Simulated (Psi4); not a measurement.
Psi4 1.11, PBE0/def2-svpd: Ti(S)(OMe)(NH2) (C[O][Ti]([NH2])=[S]), 10 atoms. The geometry is a generated start, not checked to be a minimum at this level.

* **task**: energy
* **method**: pbe0
* **basis**: def2-svpd
* **memory**: 3 GB
* **maxiter**: 100
* **keys of the molecule block**: symmetry c1
* **scf_type**: df (default)
* **e_convergence**: 1e-06 (default)
* **d_convergence**: 1e-06 (default)
* **dft_radial_points**: 75 (default)
* **dft_spherical_points**: 302 (default)
* **basis functions**: 164
* **grid points**: 216534

```xyz
10

Ti    -0.9017     0.4337     0.7159
S     -0.6716    -1.3151     1.9525
O     -0.4481     0.0420    -0.8877
C      0.1013    -1.0576    -1.5563
H     -0.1719    -1.9937    -1.0364
H     -0.2813    -1.0893    -2.5879
H      1.1980    -0.9683    -1.5909
N      0.0798     1.7769     1.5271
H      0.5565     2.5358     1.0319
H      0.5389     1.6355     2.4318
```

Charge 0 and multiplicity 1 are set for this test and not shown to be the ground state.

With the defaults (diis = true, scf_initial_accelerator = adiis, damping_percentage = 0, level_shift = 0, level_shift_cutoff = 0.01, diis_max_vecs = 10, guess = auto, which took SAD) it converges in 11 SCF iterations. One run each on 2 threads, with these changes:
- diis_max_vecs = 20
- level_shift = 0.1, level_shift_cutoff = 0.001
- diis_max_vecs = 6
- guess = modhuckel
- damping_percentage = 20
- scf_initial_accelerator = ediis
- diis = false, scf_initial_accelerator = none, damping_percentage = 60
- diis_max_vecs = 3
- scf_initial_accelerator = none

Which of these changes keep the SCF from converging, or lead it to another solution?

No convergence: diis = false, scf_initial_accelerator = none, damping_percentage = 60 (the run ends without SCF convergence in 100 iterations). The rest reach the solution of the defaults.

| setting | SCF iterations | end |
|---|---|---|
| the defaults | 11 | same solution |
| level_shift = 0.1, level_shift_cutoff = 0.001 | 11 | same solution |
| scf_initial_accelerator = none | 11 | same solution |
| scf_initial_accelerator = ediis | 11 | same solution |
| diis_max_vecs = 20 | 11 | same solution |
| diis_max_vecs = 6 | 12 | same solution |
| guess = modhuckel | 13 | same solution |
| damping_percentage = 20 | 21 | same solution |
| diis_max_vecs = 3 | 24 | same solution |
| diis = false, scf_initial_accelerator = none, damping_percentage = 60 | 100 | no convergence |

1 further run of the study ended by our limits or in an error and is left out.
